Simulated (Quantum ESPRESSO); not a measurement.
Worked example: relaxation of the atoms of hexagonal TaN (WC type, P-6m2; P3m1 at the start, where one atom is displaced; 2 atoms in the cell, cell held fixed) in Quantum ESPRESSO.

Level of theory: LDA (PZ), GBRV 1.5 ultrasoft (LDA) pseudopotentials (plane waves; Quantum ESPRESSO).

Input:

```fortran
&CONTROL
   calculation = 'relax'
   prefix = 'TaN'
   outdir = './tmp'
   pseudo_dir = './'
   forc_conv_thr = 1.9e-03
/
&SYSTEM
   ibrav = 0
   nat = 2
   ntyp = 2
   ecutwfc = 40
   ecutrho = 320
   occupations = 'smearing'
   smearing = 'fd'
   degauss = 0.0073499
/
&ELECTRONS
   conv_thr = 1.0e-11
   mixing_beta = 0.5
/
&IONS
/
ATOMIC_SPECIES
Ta   180.9479  ta_lda_v1.uspp.F.UPF
N     14.0070  n_lda_v1.2.uspp.F.UPF
CELL_PARAMETERS {angstrom}
   2.948759960     0.000000000     0.000000000
  -1.474379980     2.553701035     0.000000000
   0.000000000     0.000000000     2.898851000
ATOMIC_POSITIONS {alat}
Ta    0.000000000    0.000000000    0.542406492
N     0.500000000    0.288675135    0.000000000
K_POINTS {automatic}
13 13 11  0 0 0
```

Log, with long lists cut:

```
     Self-consistent Calculation

     iteration #  1     ecut=    40.00 Ry     beta= 0.50

     negative rho (up, down):  9.497E-02 0.000E+00

     total energy              =    -162.10207519 Ry
     estimated scf accuracy    <       0.41248796 Ry

     iteration #  2     ecut=    40.00 Ry     beta= 0.50

     negative rho (up, down):  9.594E-02 0.000E+00

     total energy              =    -162.22020225 Ry
     estimated scf accuracy    <       0.24868876 Ry

     iteration #  3     ecut=    40.00 Ry     beta= 0.50

     negative rho (up, down):  9.740E-02 0.000E+00

     total energy              =    -162.26293481 Ry
     estimated scf accuracy    <       0.00248217 Ry

   [... 6 blocks of this kind left out ...]

     iteration # 10     ecut=    40.00 Ry     beta= 0.50

     negative rho (up, down):  9.789E-02 0.000E+00

     total energy              =    -162.26336983 Ry
     estimated scf accuracy    <          1.2E-11 Ry

     iteration # 11     ecut=    40.00 Ry     beta= 0.50

     negative rho (up, down):  9.789E-02 0.000E+00
     End of self-consistent calculation

     Number of k-points >= 100: set verbosity='high' to print the bands.

     the Fermi energy is    19.6183 ev

!    total energy              =    -162.26336983 Ry
     estimated scf accuracy    <          8.7E-13 Ry
     smearing contrib. (-TS)   =      -0.00020691 Ry
     internal energy E=F+TS    =    -162.26316291 Ry

     convergence has been achieved in  11 iterations

     negative rho (up, down):  9.789E-02 0.000E+00

     Forces acting on atoms (cartesian axes, Ry/au):

     atom    1 type  1   force =     0.00000000    0.00000000   -0.07712379
     atom    2 type  2   force =     0.00000000   -0.00000000    0.07712379

     Total force =     0.109070     Total SCF correction =     0.000001

     BFGS Geometry Optimization
     Energy error            =      1.2E-02 Ry
   [... lines left out ...]
     the Fermi energy is    19.5713 ev
!    total energy              =    -162.27401671 Ry
     Total force =     0.000044     Total SCF correction =     0.000000
     bfgs converged in   4 scf cycles and   3 bfgs steps
   [... lines left out ...]
     (criteria: energy <  1.0E-04 Ry, force <  1.9E-03 Ry/Bohr)

     End of BFGS Geometry Optimization

     Final energy             =    -162.2740167068 Ry

     File ./tmp/TaN.bfgs deleted, as requested
Begin final coordinates

ATOMIC_POSITIONS (alat)
Ta               0.0000000000        0.0000000000        0.5169831698
N                0.5000000000        0.2886751350        0.0254233222
End final coordinates

   JOB DONE.
```

The run converged. 

Summary of the result:
| Item | Value |
|---|---|
| Free energy E − TS | -2207.8505 eV |
| Fermi level (on the code's own zero) | 19.57 eV |
| Relaxation steps | 3 |

The starting cell comes from a database of computed structures (which also holds hypothetical and non-ambient phases and stackings), without a prior relaxation at this level. Its lattice was rescaled by up to half a per cent. For this run, on top of that: one atom moved by 0.15 angstrom. Spin polarisation is off. The relaxation keeps the symmetry of its start, so its end need not be a minimum.

Cost on one core of a shared machine: roughly 2 min.
